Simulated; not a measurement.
The starting structures come from a database of crystals and need not be the phases stable at ambient conditions.

 Where the default PAW files enter, the runs use the earlier of the program's two default sets.

By PBEsol, the system below comes out a metal.

Consider the following.

```
Sn
1.0
    4.05838     0.00000     0.00000
    0.00000     4.05838     0.00000
    2.02919    -2.02919     1.66076
Sn
1
Direct
  0.00000   0.00000   0.00000
```

Space group of this cell: I4/mmm. The cell is taken as given; by PBEsol its mean pressure is -1.8 GPa.

Calculation: PBEsol (plane waves, PAW).

The current runs along the normal of the first two printed vectors; no spin-orbit coupling. Scaled by the factor s: all lengths (ions clamped). The meshes follow the cell: 34×34×34 and 24×24 across at s = 0.98, 34×34×34 and 24×24 across at s = 1.00, 34×34×34 and 22×22 across at s = 1.02.

```tsv
s	mean pressure (GPa)	ballistic conductance per area (both spins) (× 10¹⁵ S/m²)
0.98	1.5	1.34
1.00	-1.8	1.24
1.02	-4.2	?
```

Problem. Take the slope of the ballistic conductance per area (both spins) against ln s from the two given rows, extrapolate to s = 1.02, and say what the run there gives.

Solution. Slope = (1.34 − 1.24) / ln 0.98 = -4.95 × 10¹⁵ S/m². The line gives 1.24 + (-4.95) × ln 1.02 = 1.14 × 10¹⁵ S/m². The run gives 1.17 × 10¹⁵ S/m², 0.03 × 10¹⁵ S/m² over the line. That is no more than the scatter from counting channels on such coarse meshes across, so it is no evidence of a curved trend.
